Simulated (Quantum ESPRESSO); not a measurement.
## Short convergence ladders for PbO₂ (Cmm2, 6 atoms in the cell)

```
PbO2
1.0
    4.97488     0.00000     0.00000
    0.00000     4.97488     0.00000
    0.00000     0.00000     3.40017
Pb O
2 4
Cartesian
  0.00000   0.00000   0.05000
  2.48744   2.48744   1.70009
  1.52729   1.52729   0.00000
  4.01473   0.96015   1.70009
  0.96015   4.01473   1.70009
  3.44759   3.44759   0.00000
```

Base method: PBE, GBRV 1.5 ultrasoft (PBE) pseudopotentials (plane waves; Quantum ESPRESSO 7.5).

Base settings: ecutwfc = 40 Ry; ecutrho = 200 Ry; occupations = smearing; smearing = fd; degauss = 0.0073499 Ry; potentials = {Pb: pb_pbe_v1.uspp.F.UPF, O: o_pbe_v1.2.uspp.F.UPF}; K_POINTS = automatic 3 3 4 0 0 0; conv_thr = 1e-10 Ry; mixing_beta = 0.4.

The count of work is k-points × plane waves × bands × iterations; it is no time. Core times come from one kind of shared machine, to one figure; runs under 30 s give none.

**The cutoff for other potential files**

Level: DFT, PBE, plane waves, PSlibrary PAW (PBE, semicore) pseudopotentials.

In this ladder: pseudopotentials = {Pb: Pb.pbe-dn-kjpaw_psl.1.0.0.UPF, O: O.pbe-n-kjpaw_psl.0.1.UPF}. Moved along: ecutrho.

The second cell is the first with its lattice scaled by 0.98.

The mesh stays at the base's, so the ladder's end is converged at best in this setting alone.

Only quantities that move along the ladder and can be compared are tabulated.

```csv
ecutwfc,free energy less the last step's (meV/atom),energy of the compressed cell less the first (meV/atom),pressure (GPa),largest difference of a force vector from the last step's (eV/Å),count of work / last,core time / last (rough)
25 Ry,11097.95,210.30,-524.89,0.525,0.11,0.2
30 Ry,2862.93,97.86,-178.50,0.091,0.13,0.3
38 Ry,240.91,72.52,-13.28,0.005,0.19,–
47 Ry,55.00,74.87,8.80,0.002,0.28,0.4
55 Ry,46.11,74.67,7.90,0.002,0.35,0.4
66 Ry,15.62,74.65,7.93,0.001,0.46,0.7
82 Ry,4.09,74.64,8.90,0.000,0.70,0.6
110 Ry,0.00,74.64,8.86,0.000,1.0,1
```

Coarsest ecutwfc that holds the pressure within 0.2 GPa of the last step, with all finer ones: 82 Ry; the step before is off by 0.93 GPa.

Coarsest ecutwfc that holds the forces within 0.02 eV/Å of the last step, with all finer ones: 38 Ry, at 0.19 of the last step's count of work; the step before is off by 0.091 eV/Å.

Coarsest ecutwfc that holds the energy of the compressed cell less the first within 1 meV/atom of the last step, with all finer ones: 47 Ry, at 0.28 of the last step's count of work and about 0.4 of the last step's time; the step before is off by 2.1 meV/atom.

At the lowest cutoff the pressure lies 534 GPa under the last step's, the usual sign of Pulay stress in an incomplete plane-wave basis.

**The density cutoff**

The second cell is the first with its lattice scaled by 0.98.

The mesh stays at the base's, so the ladder's end is converged at best in this setting alone.

Only quantities that move along the ladder and can be compared are tabulated.

```tsv
ecutrho	free energy less the last step's (meV/atom)	energy of the compressed cell less the first (meV/atom)	pressure (GPa)	largest difference of a force vector from the last step's (eV/Å)
80 Ry	-80.37	60.04	13.57	0.050
120 Ry	-5.75	65.32	7.10	0.005
160 Ry	-2.19	64.98	7.40	0.002
200 Ry	-0.08	64.75	7.17	0.001
240 Ry	-0.15	64.78	7.18	0.000
320 Ry	-0.03	64.74	7.16	0.001
400 Ry	0.01	64.73	7.17	0.001
640 Ry	0.00	64.73	7.17	0.000
```

Coarsest ecutrho that holds the free energy within 0.5 meV/atom of the last step, with all finer ones: 200 Ry; the step before is off by 2.2 meV/atom.

Coarsest ecutrho that holds the energy of the compressed cell less the first within 1 meV/atom of the last step, with all finer ones: 120 Ry; the step before is off by 4.7 meV/atom.

Coarsest ecutrho that holds the forces within 0.01 eV/Å of the last step, with all finer ones: 120 Ry; the step before is off by 0.050 eV/Å.

The energy difference between the two cells stays within 1 meV/atom of the last step's from 120 Ry on, the total only from 200 Ry on: much of the error is common to both cells and cancels.

On the base run: the starting cell has typed, rounded lattice constants, without a prior relaxation at this level. Its lattice was rescaled by up to half a per cent. One atom was moved a little off its site on purpose. In the base run, with a pressure of about 7 GPa the cell is away from its equilibrium volume at this level. The run gives no clean gap (levels at the Fermi energy touch, overlap or are partly filled at this smearing), which alone does not show that the compound is a metal. Without a gap this mesh is coarse (it stands for a supercell whose shortest vector is 14 Å).
